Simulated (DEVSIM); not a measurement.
Structure: abrupt GaP p-n junction, at 300 K.

```
layer (left to right)  material  thickness (μm)  Nd (cm⁻³)  Na (cm⁻³)  τn (s)  τp (s)
---------------------  --------  --------------  ---------  ---------  ------  ------
1                           GaP            82.0          -     3.7e15  6.4e-7  6.4e-7
2                           GaP            13.0     4.6e17          -  6.4e-7  6.4e-7
```

Left contact: ohmic. Right contact: ohmic. Voltage is applied to the left contact. Recombination: SRH at mid-gap, radiative. Mobility is μmin + (μ − μmin)/(1 + (N/Nref)^α).

The device is made up for the run: typed textbook-type constants, with dimensions and the other settings drawn at random. Values at 300 K; Nc and Nv go as T^1.5, mobilities as T to minus their exponent, the gap by Varshni's rule with the affinity fixed. The table also holds parameters that only a changed run uses.

```csv
parameter,GaP
gap (eV),2.26
affinity (eV),3.8
permittivity,11.1
Nc (cm⁻³),1.8e19
Nv (cm⁻³),1.9e19
μn (cm²/Vs),250
μp (cm²/Vs),150
"μn,min",10
"μp,min",10
"Nref,n",4.4e18
"Nref,p",1e18
αn,0.8
αp,0.85
T exponent of μn,1.6
T exponent of μp,1.98
B (cm³/s),1e-13
Cn (cm⁶/s),1e-30
Cp (cm⁶/s),1e-30
Varshni α (eV/K),0.00058
Varshni β (K),372
```

DEVSIM, 1D drift-diffusion, Boltzmann statistics, complete ionisation; no tunnelling, impact ionisation, image-force lowering or self-heating.

Base results: dark forward voltage at 1 A/cm² (V) 1.867; potential step across the device at zero bias (V) 1.944; largest field in the device at zero bias (V/cm) 55000.

What follows from this one change: doping Nd of layer 2 4.6e+17 → 1.4e+16 cm^-3?

dark forward voltage at 1 A/cm² little changed (1.866 V); potential step across the device at zero bias 1.944 → 1.854 V; largest field in the device at zero bias 55000 → 41000 V/cm.

What follows from this one change: minority lifetime in layer 1 6.4e-07 → 1.9e-05 s?

dark forward voltage at 1 A/cm² 1.867 → 1.856 V; potential step across the device at zero bias little changed (1.944 V); largest field in the device at zero bias little changed (55000 V/cm).

What follows from this one change: temperature 300 → 400 K?

dark forward voltage at 1 A/cm² 1.867 → 1.692 V; potential step across the device at zero bias 1.944 → 1.767 V; largest field in the device at zero bias little changed (58000 V/cm).

What follows from this one change: thickness of layer 1 82 → 140 μm?

dark forward voltage at 1 A/cm² 1.867 → 1.931 V; potential step across the device at zero bias little changed (1.944 V); largest field in the device at zero bias little changed (55000 V/cm).
